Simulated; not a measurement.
Step 3 of the relaxation of C interstitial in fcc Ag, charge 0: positions (Å) and forces (eV/Å). All values below come from PBE, PAW (plane waves to 420 eV). 6×6×6 shifted k-points, no spin polarisation. The relaxation began from host sites. No random moves were made, so the site's symmetry is held. Other starts of this defect can end lower.

```
33
Lattice="8.2969 0.0000 0.0000 0.0000 8.2969 0.0000 0.0000 0.0000 8.2969" Properties=species:S:1:pos:R:3:forces:R:3 pbc="T T T"
Ag    -0.0087    -0.0087    -0.0223    0.0083    0.0083    0.0218
Ag    -0.1262     2.2004     1.9481   -0.2177    0.2177   -0.2177
Ag     2.2004    -0.1262     1.9481    0.2177   -0.2177   -0.2177
Ag     2.0829     2.0829    -0.0223   -0.0083   -0.0083    0.0218
Ag    -0.1262    -0.1262     4.2746   -0.2177   -0.2177    0.2177
Ag    -0.0087     2.0829     6.2449    0.0083   -0.0083   -0.0218
Ag     2.0829    -0.0087     6.2449   -0.0083    0.0083   -0.0218
Ag     2.2004     2.2004     4.2746    0.2177    0.2177    0.2177
Ag    -0.0086     4.1735    -0.0250   -0.0090    0.0360   -0.0360
Ag    -0.0087     6.2004     2.0655    0.0083    0.0218    0.0083
Ag     2.0829     4.1707     2.0655   -0.0083   -0.0218    0.0083
Ag     2.0828     6.1976    -0.0250    0.0090   -0.0360   -0.0360
Ag    -0.0087     4.1707     4.1571    0.0083   -0.0218   -0.0083
Ag    -0.0086     6.1976     6.2477   -0.0090   -0.0360    0.0360
Ag     2.0828     4.1735     6.2477    0.0090    0.0360    0.0360
Ag     2.0829     6.2004     4.1571   -0.0083    0.0218   -0.0083
Ag     4.1735    -0.0086    -0.0250    0.0360   -0.0090   -0.0360
Ag     4.1707     2.0829     2.0655   -0.0218   -0.0083    0.0083
Ag     6.2004    -0.0087     2.0655    0.0218    0.0083    0.0083
Ag     6.1976     2.0828    -0.0250   -0.0360    0.0090   -0.0360
Ag     4.1707    -0.0087     4.1571   -0.0218    0.0083   -0.0083
Ag     4.1735     2.0828     6.2477    0.0360    0.0090    0.0360
Ag     6.1976    -0.0086     6.2477   -0.0360   -0.0090    0.0360
Ag     6.2004     2.0829     4.1571    0.0218   -0.0083   -0.0083
Ag     4.1478     4.1478     0.0006    0.0118    0.0118   -0.0118
Ag     4.1735     6.1976     2.0656    0.0360   -0.0360   -0.0090
Ag     6.1976     4.1735     2.0656   -0.0360    0.0360   -0.0090
Ag     6.2232     6.2232     0.0006   -0.0118   -0.0118   -0.0118
Ag     4.1735     4.1735     4.1570    0.0360    0.0360    0.0090
Ag     4.1478     6.2232     6.2220    0.0118   -0.0118    0.0118
Ag     6.2232     4.1478     6.2220   -0.0118    0.0118    0.0118
Ag     6.1976     6.1976     4.1570   -0.0360   -0.0360    0.0090
C      1.0371     1.0371     3.1113    0.0000    0.0000    0.0000
```

The cell's energy here lies 0.026 eV above the relaxed end, reached after 5 steps.
